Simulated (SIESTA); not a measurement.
Worked example: self-consistent single point of the (110) slab of CsPbI3 (cut from a parent of space group no. 221; 10 atoms in the cell) in SIESTA.

Level of theory: GGA PBE, numerical atomic orbitals DZP, PseudoDojo PBE standard norm-conserving potentials (rewritten from UPF to PSML) (SIESTA).

The change in words: vacuum of 3 angstrom (first run: 14 Å). Reference geometry:
```yaml
crystal:
  lattice:
    - [6.25855, 0.00000, 0.00000]
    - [0.00000, 8.85093, 0.00000]
    - [0.00000, 0.00000, 20.63819]
  atoms:
    - { symbol: Cs, position: [0.00000, 0.66197, 0.44639] }
    - { symbol: Pb, position: [0.50000, 0.16197, 0.44639] }
    - { symbol: I, position: [0.50000, 0.91197, 0.33918] }
    - { symbol: I, position: [0.50000, 0.41197, 0.33918] }
    - { symbol: I, position: [0.00000, 0.16197, 0.44639] }
    - { symbol: Cs, position: [0.00000, 0.16197, 0.66082] }
    - { symbol: Pb, position: [0.50000, 0.66197, 0.66082] }
    - { symbol: I, position: [0.50000, 0.41197, 0.55360] }
    - { symbol: I, position: [0.50000, 0.91197, 0.55360] }
    - { symbol: I, position: [0.00000, 0.66197, 0.66082] }
```

Reference input (self-consistent single point, DFT, GGA PBE, numerical atomic orbitals DZP, PseudoDojo PBE standard norm-conserving potentials (rewritten from UPF to PSML)): XC.functional = GGA; XC.authors = PBE; potentials = PseudoDojo PBE standard; PAO.BasisSize = DZP; PAO.EnergyShift = 0.01 Ry; MeshCutoff = 300 Ry; kgrid.MonkhorstPack = 4 3 1; OccupationFunction = FD; ElectronicTemperature = 0.01 eV; MaxSCFIterations = 150; SCF.Mixer.Method = Pulay; SCF.Mixer.Weight = 0.2. This run's input differs from it in these lines:

```diff
@@ -15,3 +15,3 @@
      0.000000000    8.850926000    0.000000000
-     0.000000000    0.000000000   20.638194000
+     0.000000000    0.000000000    9.638193000
 %endblock LatticeVectors
@@ -19,12 +19,12 @@
 %block AtomicCoordinatesAndAtomicSpecies
-     0.000000000    0.661972000    0.446391000  1
-     0.500000000    0.161972000    0.446391000  2
-     0.500000000    0.911972000    0.339177000  3
-     0.500000000    0.411972000    0.339177000  3
-     0.000000000    0.161972000    0.446391000  3
-     0.000000000    0.161972000    0.660823000  1
-     0.500000000    0.661972000    0.660823000  2
-     0.500000000    0.411972000    0.553604000  3
-     0.500000000    0.911972000    0.553604000  3
-     0.000000000    0.661972000    0.660823000  3
+     0.000000000    0.661972000    0.385207000  1
+     0.500000000    0.161972000    0.385207000  2
+     0.500000000    0.911972000    0.155631000  3
+     0.500000000    0.411972000    0.155631000  3
+     0.000000000    0.161972000    0.385207000  3
+     0.000000000    0.161972000    0.844369000  1
+     0.500000000    0.661972000    0.844369000  2
+     0.500000000    0.411972000    0.614782000  3
+     0.500000000    0.911972000    0.614782000  3
+     0.000000000    0.661972000    0.844369000  3
 %endblock AtomicCoordinatesAndAtomicSpecies
```

The program printed (abridged):

```
        iscf     Eharris(eV)        E_KS(eV)     FreeEng(eV)     dDmax    Ef(eV) dHmax(eV)
   scf:    1    -7197.283879    -7184.569241    -7184.569241  0.813522 -3.071840  5.863441
   scf:    2    -7186.279681    -7185.480730    -7185.480730  0.037300 -3.559991  3.682816
   scf:    3    -7186.327836    -7186.041453    -7186.041453  0.054123 -3.469419  0.606734
   scf:    4    -7186.079863    -7186.068806    -7186.068806  0.015393 -3.712374  0.354251
   scf:    5    -7186.063027    -7186.070179    -7186.070179  0.007732 -3.841706  0.204349
   [... 6 lines left out ...]
   scf:   12    -7186.075506    -7186.075506    -7186.075506  0.000059 -3.906669  0.000149
   scf:   13    -7186.075506    -7186.075506    -7186.075506  0.000013 -3.906669  0.000080
   scf:   14    -7186.075506    -7186.075506    -7186.075506  0.000010 -3.906623  0.000017
   scf:   15    -7186.075506    -7186.075506    -7186.075506  0.000001 -3.906619  0.000013
SCF Convergence by DM+H criterion
max |DM_out - DM_in|         :     0.0000014539
max |H_out - H_in|      (eV) :     0.0000132018
SCF cycle converged after 15 iterations

Using DM_out to compute the final energy and forces

siesta: E_KS(eV) =            -7186.0755

siesta: E_KS - E_eggbox =     -7186.0755

siesta: Atomic forces (eV/Ang):
     1   -0.000000   -0.000026   -0.132100
     2    0.000000    0.000151   -0.864589
     3    0.000000   -0.276510   -0.384276
     4   -0.000000    0.276323   -0.384136
     5   -0.000000   -0.000001    0.095251
     6   -0.000000   -0.000047    0.119278
     7    0.000000   -0.000318    0.440215
     8   -0.000000    0.409767    0.533129
     9    0.000000   -0.410387    0.533688
    10   -0.000000   -0.000005    0.044782
   Tot   -0.000000   -0.001054    0.001241
   Max    0.864589
   [... lines left out ...]
siesta: FreeEng =     -7186.075506
   [... lines left out ...]
siesta:    -0.002945    0.000000   -0.000000
siesta:     0.000000    0.001559   -0.000001
siesta:    -0.000000   -0.000001    0.002276

siesta: Cell volume =        533.897706 Ang**3

siesta: Pressure (static):
siesta:                Solid            Molecule  Units
siesta:          -0.00000323         -0.00002835  Ry/Bohr**3
siesta:          -0.00029657         -0.00260254  eV/Ang**3
siesta:          -0.47515943         -4.16973344  kBar
```

The run converged in 15 iterations. Against the reference run the free energy falls by 232 meV/atom, the largest force goes from 2.186 to 0.865 eV/Å and the gap on the mesh goes from 0.259 to 1.308 eV. A vacuum of 3 Å is only a little wider than the spacing between the slab's own layers, so the faces interact strongly with the periodic images: this cell is closer to a stretched bulk crystal than to an isolated slab, and its values don't describe a free surface.

The starting cell has typed, rounded lattice constants, without a prior relaxation at this level. The slab is cut from that crystal, and its faces are unrelaxed. Its lattice was rescaled by up to half a per cent. Spin-orbit coupling is off. Spin polarisation is off, though cut faces can carry moments; a gap of a slab can lie between surface states. The two faces of this cut differ, and no dipole correction was used. Values carry the incompleteness of an atom-centred basis. The basis of the alkali or alkaline-earth atoms may lack their empty d shell, which can raise the gap.

Cost on one core of a shared machine: roughly 70 s.
